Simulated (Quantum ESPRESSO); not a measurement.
Quantum ESPRESSO run on AgCl (Fm-3m, 2 atoms in the cell): self-consistent single point.

Method of the run: PBEsol, PseudoDojo standard norm-conserving (PBESOL) pseudopotentials (plane waves; Quantum ESPRESSO).

The change in words: lattice scaled by 0.98. Reference geometry:
```
CELL_PARAMETERS angstrom
     -2.77266     0.00000     2.77266
      0.00000     2.77266     2.77266
     -2.77266     2.77266     0.00000
ATOMIC_POSITIONS crystal
  Ag 0.00000 0.00000 0.00000
  Cl 0.50000 0.50000 0.50000
```

Reference input (self-consistent single point, DFT, PBEsol, plane waves, PseudoDojo standard norm-conserving (PBESOL) pseudopotentials): ecutwfc = 85 Ry; occupations = fixed; potentials = {Ag: Ag.upf, Cl: Cl.upf}; K_POINTS = automatic 10 10 10 0 0 0; nbnd = 15; conv_thr = 1e-10 Ry; mixing_beta = 0.4. This run's input differs from it in these lines:

```diff
@@ -10,3 +10,3 @@
    ibrav = 2
-   celldm(1) = 10.4791549707
+   celldm(1) = 10.2695730051
    nat = 2
```

The program printed (abridged):

```
     Self-consistent Calculation

     iteration #  1     ecut=    85.00 Ry     beta= 0.40

     Threshold (ethr) on eigenvalues was too large:
     Diagonalizing with lowered threshold

     total energy              =    -342.56055949 Ry
     estimated scf accuracy    <       0.03552895 Ry

     iteration #  2     ecut=    85.00 Ry     beta= 0.40

     total energy              =    -342.56846890 Ry
     estimated scf accuracy    <       0.00267610 Ry

     iteration #  3     ecut=    85.00 Ry     beta= 0.40

     total energy              =    -342.56854499 Ry
     estimated scf accuracy    <       0.00058106 Ry

   [... 5 blocks of this kind left out ...]

     iteration #  9     ecut=    85.00 Ry     beta= 0.40

     total energy              =    -342.56858732 Ry
     estimated scf accuracy    <          1.9E-10 Ry

     iteration # 10     ecut=    85.00 Ry     beta= 0.40
     End of self-consistent calculation

     highest occupied, lowest unoccupied level (ev):     9.1045    9.8313

!    total energy              =    -342.56858732 Ry
     estimated scf accuracy    <          4.2E-11 Ry

     convergence has been achieved in  10 iterations

     Forces acting on atoms (cartesian axes, Ry/au):

     atom    1 type  1   force =     0.00000000    0.00000000    0.00000000
     atom    2 type  2   force =    -0.00000000   -0.00000000   -0.00000000

     Total force =     0.000000     Total SCF correction =     0.000000

          total   stress  (Ry/bohr**3)                   (kbar)     P=        4.06
   0.00002759   0.00000000   0.00000000            4.06        0.00        0.00
   0.00000000   0.00002759   0.00000000            0.00        4.06        0.00
   0.00000000  -0.00000000   0.00002759            0.00       -0.00        4.06

   JOB DONE.
```

The run converged in 10 iterations. Against the reference run the free energy drops by 9.4 meV/atom, the pressure goes from -2.64 to 0.41 GPa and the gap on the mesh moves little (0.734 to 0.727 eV).

The starting cell comes from a database of computed structures (which also holds hypothetical and non-ambient phases and stackings), without a prior relaxation at this level. For this run, on top of that: lattice scaled by 0.98.
